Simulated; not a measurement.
A structure of ZrS2 on ZrS2 on ZrS2 on ZrS2 on ZrS2 on ZrS2 (ZrS2 octahedral (1T); facing S atop S, which symmetry holds and which is mostly a maximum against sliding) off equilibrium:

```xyz
18
Lattice="3.6489 0.0000 0.0000 -1.8245 3.1601 0.0000 0.0000 0.0000 50.9000" Properties=species:S:1:pos:R:3 pbc="T T T"
S      1.8245     1.0534     9.0000
Zr     0.0000     0.0000    10.4500
S      0.0000     2.1067    11.9000
S      0.0000     2.1067    15.0000
Zr     1.8245     1.0534    16.4500
S      0.0000     0.0000    17.9000
S      3.6489     0.0000    21.0000
Zr     0.0000     2.1067    22.4500
S      1.8245     1.0534    23.9000
S      1.8245     1.0534    27.0000
Zr     0.0000     0.0000    28.4500
S      0.0000     2.1067    29.9000
S      0.0000     2.1067    33.0000
Zr     1.8245     1.0534    34.4500
S      1.8245     3.1601    35.9000
S      1.8245     3.1601    39.0000
Zr     0.0000     2.1067    40.4500
S      1.8245     1.0534    41.9000
```

Level of theory: PBE+D3(BJ) (plane waves to 420 eV, PAW). No spin–orbit coupling. Its k-point mesh 9×9×1, Fermi–Dirac width 0.01 eV. A dipole correction is on.

What forces act on the atoms (eV/Å, in the order given)?


```
atom     Fx     Fy      Fz
----  -----  -----  ------
S1    0.000  0.000  -0.090
Zr2   0.000  0.000   0.039
S3    0.000  0.000  -0.108
S4    0.000  0.000   0.117
Zr5   0.000  0.000   0.002
S6    0.000  0.000  -0.113
S7    0.000  0.000   0.114
Zr8   0.000  0.000   0.000
S9    0.000  0.000  -0.112
S10   0.000  0.000   0.113
Zr11  0.000  0.000   0.000
S12   0.000  0.000  -0.113
S13   0.000  0.000   0.113
Zr14  0.000  0.000  -0.002
S15   0.000  0.000  -0.117
S16   0.000  0.000   0.109
Zr17  0.000  0.000  -0.039
S18   0.000  0.000   0.091
```
